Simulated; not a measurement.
Start from PbI2 in the CdI2 type structure (space group P-3m1, No. 164).

```xyz
3
Lattice="4.5599 0.0000 0.0000 -2.2800 3.9490 0.0000 0.0000 0.0000 7.0539" Properties=species:S:1:pos:R:3 pbc="T T T"
Pb     0.0000     0.0000     0.0000
I      0.0000     2.6327     1.8814
I      2.2800     1.3163     5.1725
```

The values are results of DFT with r2SCAN+rVV10, PAW potentials and a 500 eV plane-wave cutoff, no spin-orbit coupling, not measurements.

Before the change:

The lattice parameter a comes out as 8.617 bohr. The band gap is 2.58 eV.

Now apply this change: a hydrostatic pressure of 1.8 GPa.

Task: What happens to the lattice parameter a?

Result: The lattice parameter a falls by 0.237 bohr, from 8.617 bohr to 8.380 bohr.

Task: What does the calculation give for the band gap after the change?

Result: The band gap decreases by 0.17 eV, from 2.58 eV to 2.41 eV.

Spin-orbit coupling, missing from the scalar runs, can matter with I and Pb. Load acts through the strain it causes; cell and atoms are relaxed under it. Whether these cells are dynamically stable was not tested.
